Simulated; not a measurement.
## Variants of one calculation on a (110) slab of GaN (cut from a parent of space group no. 216; 24 atoms in the cell)

```
GaN
1.0
    4.46193     0.00000     0.00000
    0.00000     6.31012     0.00000
    0.00000     0.00000    17.96730
Ga N
12 12
Cartesian
  0.00000   3.94383   6.59341
  2.23096   2.36630   4.99999
  2.23096   5.52136   4.99999
  0.00000   0.78877   6.59341
  0.00000   0.78877   9.78039
  2.23096   5.52136   8.18691
  2.23096   2.36630   8.18691
  0.00000   3.94383   9.78039
  0.00000   3.94383  12.96731
  2.23096   2.36630  11.37380
  2.23096   5.52136  11.37380
  0.00000   0.78877  12.96731
  3.34645   3.94383   4.99999
  1.11548   5.52136   6.59341
  1.11548   2.36630   6.59341
  3.34645   0.78877   4.99999
  3.34645   0.78877   8.18691
  1.11548   2.36630   9.78039
  1.11548   5.52136   9.78039
  3.34645   3.94383   8.18691
  3.34645   3.94383  11.37380
  1.11548   5.52136  12.96731
  1.11548   2.36630  12.96731
  3.34645   0.78877  11.37380
```

Base run A: the program with revPBE, PAW files made with PBE, self-consistent single point.

Its settings: kpoints.mp_grid.grid = 3 3 1; hamiltonian.xc = revpbe; hamiltonian.pseudopotentials = {kind: paw} (the program's default PAW files); scf.occupations.method = cold; scf.occupations.width = 0.2 eV (narrowed by the program to 0.1120 eV, as in run F).

The starting cell comes from a database of computed structures (which also holds hypothetical and non-ambient phases and stackings), without a prior relaxation at this level. The slab is cut from that crystal, and its faces are unrelaxed. Its lattice was rescaled in the plane by a random factor within 2.5 % of one. Spin polarisation is off, though cut faces can carry moments; a gap of a slab can lie between surface states. In the base run, forces exceed 1 eV/Å.

ΔF is the free energy per atom less that of run A. A dash stands where there is no value to compare (another energy zero or no entropy term, no result, no spin, no clean gap, or a mesh too coarse for one). Total energies depend on the potentials, the functional and any Hubbard or dispersion term, so they are compared only between runs that share all of them.

Run A gave: largest force (eV/Å) 2.362; gap on the mesh (eV) 0.889; k-points 4.

Runs:
- B: kpoints.mp_grid.grid: 3 3 1 → 7 5 1; width narrowed by the program to 0.1160 eV
- C: crystal.symmetry.detect: default → false; width narrowed by the program to 0.1120 eV
- D: hamiltonian.xc: revpbe → rpbe; width narrowed by the program to 0.1130 eV [RPBE]
- E: scf.mixing.algorithm: default (the program chose MSR1) → anderson; scf.mixing.beta: default → 0.02; width narrowed by the program to 0.1120 eV
- F: scf.self_checks: default → high; width narrowed by the program to 0.1120 eV

**Question.** What does run D change against A?

**Answer.** The largest force goes from 2.362 to 2.319 eV/Å and the gap on the mesh hardly changes (0.889 to 0.893 eV).

**Question.** What does run B change against A?

**Answer.** The free energy falls by 1.3 meV/atom, the largest force goes from 2.362 to 2.349 eV/Å and the gap on the mesh hardly changes (0.889 to 0.892 eV).

```json
[
 {"run": "A", "ΔF (meV/atom)": "0.00", "largest force (eV/Å)": "2.362", "gap on the mesh (eV)": "0.889", "k-points": "4"},
 {"run": "B", "ΔF (meV/atom)": "-1.31", "largest force (eV/Å)": "2.349", "gap on the mesh (eV)": "0.892", "k-points": "12"},
 {"run": "C", "ΔF (meV/atom)": "0.00", "largest force (eV/Å)": "2.362", "gap on the mesh (eV)": "0.889", "k-points": "5"},
 {"run": "D", "ΔF (meV/atom)": "–", "largest force (eV/Å)": "2.319", "gap on the mesh (eV)": "0.893", "k-points": "4"},
 {"run": "E", "ΔF (meV/atom)": "0.00", "largest force (eV/Å)": "2.362", "gap on the mesh (eV)": "0.889", "k-points": "4"},
 {"run": "F", "ΔF (meV/atom)": "0.00", "largest force (eV/Å)": "2.362", "gap on the mesh (eV)": "0.889", "k-points": "4"}
]
```

Keys are those of the program.
